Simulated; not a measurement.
# IrO2 with two functionals, biaxial strain −0.74 %, plane normal [001], relaxed out of plane

Base system: IrO2 in the rutile structure (space group P4_2/mnm, No. 136; a = 4.5293 Å, c = 3.1799 Å). Axes: x, y, z lie along a, b, c of the conventional cell.

(Cell as relaxed with PBE.)

Levels (PAW, earlier PAW set): PBE (420 eV, spin-orbit coupling left out); r2SCAN (500 eV, no SOC).

Each level relaxes its own structure.

| base | PBE | r2SCAN |
|---|---|---|
| volume per atom | 10.87 Å³ | 10.61 Å³ |
| lattice parameter a | 4.529 Å | 4.488 Å |
| band gap | zero | zero |

Perturbation: compressive biaxial strain of 0.74 % in the plane normal to [001], as in epitaxy on a mismatched substrate; the out-of-plane cell vector and the atoms relax.

| quantity | PBE | r2SCAN |
|---|---|---|
| pressure (mean of the normal stresses, compression positive) | 2.2 GPa | ___ |
| shortest interatomic distance | 1.966 Å | ___ |
| band gap | zero | ___ |

Task: Given the PBE results, estimate those of r2SCAN.

Result: 
- pressure (mean of the normal stresses, compression positive), r2SCAN: 2.5 GPa
- shortest interatomic distance, r2SCAN: 1.949 Å
- band gap, r2SCAN: zero

PBE's pressure lies 0.24 GPa below r2SCAN's; PBE's shortest interatomic distance lies 0.017 Å above r2SCAN's (0.9 %); the two agree on the band gap. Neither level is exact; r2SCAN is the comparison here, not a measurement.

Without a gap, meshes like the base's 10×10×15 leave anisotropic stresses uncertain by several tenths of a GPa, and small strain energies with them. No phonon test of stability was made. No Hubbard U is applied, and correlation can decide whether such a compound is a metal. All final runs are without spin polarisation.
